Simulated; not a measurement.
Consider V2AsC (space group P6_3/mmc, No. 194; a cell from a computed database, its experimental status unchecked).

```xyz
8
Lattice="3.0696 0.0000 0.0000 -1.5348 2.6583 0.0000 0.0000 0.0000 11.2966" Properties=species:S:1:pos:R:3 pbc="T T T"
V      1.5348     0.8861     6.6803
V      0.0000     1.7722     4.6163
V      0.0000     1.7722     1.0320
V      1.5348     0.8861    10.2645
As     1.5348     0.8861     2.8241
As     0.0000     1.7722     8.4724
C      0.0000     0.0000     5.6483
C      0.0000     0.0000     0.0000
```

Computed with plane-wave PAW DFT at the PBEsol level (unnamed code 420 eV), no spin-orbit coupling.

For the base:

| Quantity | Result |
|---|---|
| Lattice parameter a | 307.0 pm |

It is then changed as follows: a hydrostatic pressure of 5 GPa.

Q: How does this affect the lattice parameter a?

A: The lattice parameter a drops by 2.4 pm (307.0 pm → 304.6 pm).

Load acts through the strain it causes; cell and atoms are relaxed under it. Whether these cells are dynamically stable was not tested. No other phases were tried under pressure. Seeded moments were not kept for the base. The final runs are not spin-polarised.
